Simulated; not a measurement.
**Several settings converged on a (110) slab of HfTc (cut from a parent of space group no. 221; 10 atoms in the cell)**

```xyz
10
Lattice="3.2311 0.0000 0.0000 0.0000 4.5695 0.0000 0.0000 0.0000 23.1390" Properties=species:S:1:pos:R:3 pbc="T T T"
Hf     0.0000     0.0000     7.0000
Tc     1.6156     2.2848     7.0000
Hf     0.0000     2.2848     9.2848
Tc     1.6156     0.0000     9.2848
Hf     0.0000     0.0000    11.5695
Tc     1.6156     2.2848    11.5695
Hf     0.0000     2.2848    13.8543
Tc     1.6156     0.0000    13.8543
Hf     0.0000     0.0000    16.1390
Tc     1.6156     2.2848    16.1390
```

Base method: LDA (PW92), default PAW files made with PBE (plane waves).

Base settings: basis.ecutwfc = 500 eV; kpoints.mp_grid.grid = 5 4 1; hamiltonian.xc = lda; hamiltonian.pseudopotentials = {kind: paw} (the program's default PAW files); scf.occupations.method = gaussian; scf.occupations.width = 0.1 eV.

The count of work is k-points × plane waves × bands × iterations; it is no time. Core times come from one kind of shared machine, to one figure; runs under 30 s give none.

**The vacuum**

The mesh stays at the base's, so the ladder's end is converged at best in this setting alone.

Only quantities that move along the ladder and can be compared are tabulated.

| vacuum between outermost atoms (Å) | free energy less the last step's (meV/atom) | largest difference of a force vector from the last step's (eV/Å) | count of work / last | core time / last (rough) |
|---|---|---|---|---|
| 3.0 | -261.52 | 1.803 | 0.31 | – |
| 4.0 | -101.28 | 0.849 | 0.31 | – |
| 5.0 | -23.36 | 0.308 | 0.36 | – |
| 6.0 | -3.92 | 0.095 | 0.39 | – |
| 7.0 | -0.43 | 0.032 | 0.41 | – |
| 8.0 | 0.05 | 0.010 | 0.44 | – |
| 10.0 | 0.02 | 0.001 | 0.53 | 0.5 |
| 12.0 | 0.01 | 0.000 | 0.58 | 0.5 |
| 14.0 | 0.00 | 0.000 | 0.64 | 0.6 |
| 17.0 | 0.00 | 0.000 | 0.73 | 0.7 |
| 20.0 | 0.00 | 0.000 | 0.81 | 0.7 |
| 25.0 | 0.01 | 0.000 | 0.95 | 0.9 |
| 30.0 | 0.00 | 0.000 | 1.0 | 1 |

Smallest vacuum between outermost atoms (Å) that holds the forces within 0.005 eV/Å of the last step, with all finer ones: 10.0; the step before is off by 0.010 eV/Å.

Smallest vacuum between outermost atoms (Å) that holds the free energy within 1 meV/atom of the last step, with all finer ones: 7.0, at 0.41 of the last step's count of work; the step before is off by 3.9 meV/atom.

**The k-point mesh**

Only quantities that move along the ladder and can be compared are tabulated.

```csv
kpoints.mp_grid.grid,free energy less the last step's (meV/atom),largest difference of a force vector from the last step's (eV/Å),count of work / last,core time / last (rough)
2 2 1,220.35,0.917,0.046,–
3 2 1,-4.95,0.265,0.046,–
4 3 1,-24.34,0.217,0.051,–
5 4 1,10.44,0.090,0.090,0.07
6 4 1,-2.77,0.123,0.10,0.09
6 5 1,-3.92,0.066,0.11,0.09
7 5 1,2.87,0.113,0.11,0.09
9 6 1,0.36,0.011,0.19,0.2
10 7 1,-1.73,0.028,0.22,0.2
12 9 1,-0.71,0.011,0.32,0.3
14 10 1,0.57,0.026,0.44,0.4
16 12 1,0.18,0.008,0.58,0.5
19 14 1,-0.04,0.003,0.74,0.6
22 16 1,0.00,0.000,1.0,1
```

Coarsest kpoints.mp_grid.grid that holds the free energy within 2 meV/atom of the last step, with all finer ones: 9 6 1, at 0.19 of the last step's count of work and about 0.2 of the last step's time; the step before is off by 2.9 meV/atom.

Coarsest kpoints.mp_grid.grid that holds the forces within 0.02 eV/Å of the last step, with all finer ones: 16 12 1; the step before is off by 0.026 eV/Å.

**The plane-wave cutoff**

The mesh stays at the base's, so the ladder's end is converged at best in this setting alone.

Only quantities that move along the ladder and can be compared are tabulated.

| basis.ecutwfc | free energy less the last step's (meV/atom) | largest difference of a force vector from the last step's (eV/Å) | count of work / last | core time / last (rough) |
|---|---|---|---|---|
| 250 eV | 3792.06 | 0.127 | 0.11 | – |
| 300 eV | 862.73 | 0.045 | 0.15 | – |
| 350 eV | 173.74 | 0.025 | 0.19 | – |
| 425 eV | 11.90 | 0.001 | 0.28 | – |
| 500 eV | 1.50 | 0.000 | 0.35 | 0.4 |
| 600 eV | 1.14 | 0.000 | 0.46 | 0.5 |
| 750 eV | 0.80 | 0.000 | 0.65 | 0.7 |
| 1000 eV | 0.00 | 0.000 | 1.0 | 1 |

Coarsest basis.ecutwfc that holds the forces within 0.02 eV/Å of the last step, with all finer ones: 425 eV, at 0.28 of the last step's count of work; the step before is off by 0.025 eV/Å.

Coarsest basis.ecutwfc that holds the free energy within 5 meV/atom of the last step, with all finer ones: 500 eV, at 0.35 of the last step's count of work and about 0.4 of the last step's time; the step before is off by 12 meV/atom.

On the base run: the starting cell comes from a database of computed structures (which also holds hypothetical and non-ambient phases and stackings), without a prior relaxation at this level. The slab is cut from that crystal, and its faces are unrelaxed. Its lattice was rescaled by up to half a per cent. Spin polarisation is off. Without a gap this mesh is coarse (it stands for a supercell whose shortest in-plane vector is 16 Å).

Left out of this page: 1 run of the series outside the window shown, repeating another row's setting, or not comparable; 1 run of the series stopped by limits of time or memory.

Keys are those of the program.
